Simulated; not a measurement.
Subject: the surface energy of the W(110) slab, the mean of its two faces. Reaction: 9 W (bcc) → cell A.

A: a slab of W (bcc, Im-3m) cut along (110), 9 atoms, oblique cell of 3.18 × 2.76 Å (7.2 Å²), symmetry Cmmm, 17.9 Å thick under 16 Å of vacuum, in-plane vectors held at the crystal's; planes from bottom to top: W × 9; all atoms within 0.5 Å of the crystal's sites, so no reconstruction; spin state with PBE: run without spin.

Method: PAW, neutral cells at 0 K with nuclei at rest, on structures from PBE. The program runs with its PAW set soft_1. Other levels take these structures. The lattices are those relaxed with PBE, so at other levels the solids can be strained, which adds to the spread. A dispersion term was computed beside PBE (D3(BJ)) and r2SCAN (D4) and is taken off here; RPBE was run without one. The runs are scalar-relativistic, without spin-orbit coupling.

Measured surface energy, not of this face alone: 3.27 J/m² (averaged over many facets (from liquid surface tension); sources disagree; as tabulated in arXiv:1904.00263). It is no value for one ideal face, so it sets the scale and ranks no level.

Question: What do the levels (PBE, RPBE, r2SCAN) give beside the measured value?

Answer: 
```
Method  computed (J/m²)  computed less measured
------  ---------------  ----------------------
PBE                3.26                   -0.01
RPBE               3.09                   -0.18
r2SCAN             3.54                    0.27
```

The levels span 0.45 J/m², from RPBE (3.09) to r2SCAN (3.54).
